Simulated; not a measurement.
Defect migration in spinel MgAl2O4: interstitial Al, charge state +3. These are PBE, PAW (plane waves to 420 eV) values and carry that method's errors.

Cell of 56 host sites held at the relaxed PBE lattice; the Γ point alone; Fermi-Dirac width 0.01 eV, spin-restricted; finite-size errors left in. Static, classical nuclei. The charge state is imposed; whether it is stable for some Fermi level was not computed. Sites that were not tried may lie lower.

Barriers: single points on a 2×2×2 k-point mesh shifted by half a step at the bands' geometries.

The step: several atoms move together, Mg the farthest; the atom moves 2.22 Å along (0.19, -0.19, 0.00) of the unit cell; the moving atom starts with neighbours Mg at 2.40; O at 1.89, 2 O at 2.01, 2 O at 2.19, O at 2.38 Å and ends with Mg at 2.40; O at 1.89, 2 O at 2.01, 2 O at 2.19, O at 2.38 Å.

Problem. What migration barrier of this step does PBE, PAW give?

Solution. 83 kJ/mol, the same both ways. At the saddle the moving atom has neighbours Al at 2.27; O at 1.75, 2 O at 1.96, O at 2.20 Å. The check of the saddle point's order was inconclusive, and it lies on a symmetry element of the cell, where a band can be held.
